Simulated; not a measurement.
zinc blende CdSe, (110) cell (CdSe held in this type, which need not be the stable form), on its own PBE lattice.

```xyz
4
Lattice="4.3817 0.0000 0.0000 0.0000 6.1948 0.0000 0.0000 0.0000 4.3817" Properties=species:S:1:pos:R:3 pbc="T T T"
Cd     0.0000     0.0000     0.0000
Se     2.1908     1.5487     0.0000
Cd     2.1908     3.0974     2.1908
Se     0.0000     4.6461     2.1908
```

Methods: PBE (plane waves to 420 eV, PAW); r2SCAN (plane waves to 500 eV, PAW); PBE with spin-orbit coupling (plane waves to 420 eV, PAW); HSE06 (plane waves to 420 eV, PAW); HSE06 with spin-orbit coupling (plane waves to 420 eV, PAW). Geometries and values that name no level are of the first. Values not marked SOC have no spin–orbit coupling; PBE gaps are too small against experiment. Its k-point mesh 7×5×7, Fermi–Dirac width 0.01 eV. HSE06 ran on meshes of its own (5×3×5, 4×3×4); its edges and gaps are taken over the mesh and over extra points off it, mostly where PBE has its edges.

All levels ran on one geometry.

| level | mesh | gap (eV) | valence edge over the mean potential (eV) | conduction edge (eV) |
|---|---|---|---|---|
| PBE | 7×5×7 | 0.49 | 0.34 | 0.84 |
| r2SCAN | 7×5×7 | 0.97 | 0.05 | 1.02 |
| HSE06 | 5×3×5 | … | … | … |
| PBE+SOC | 7×5×7 | 0.38 | 0.46 | 0.84 |
| HSE06+SOC | 4×3×4 | … | … | … |

Q: Fill in the missing entries.

A: 
- HSE06, gap (eV): 1.41
- HSE06, valence edge over the mean potential (eV): -0.23
- HSE06, conduction edge (eV): 1.18
- HSE06+SOC, gap (eV): 1.28
- HSE06+SOC, valence edge over the mean potential (eV): -0.09
- HSE06+SOC, conduction edge (eV): 1.19

Q: How far does the split-off band lie under the valence top at Γ?

A: 0.36 eV (PBE+SOC), 0.41 eV (HSE06+SOC).
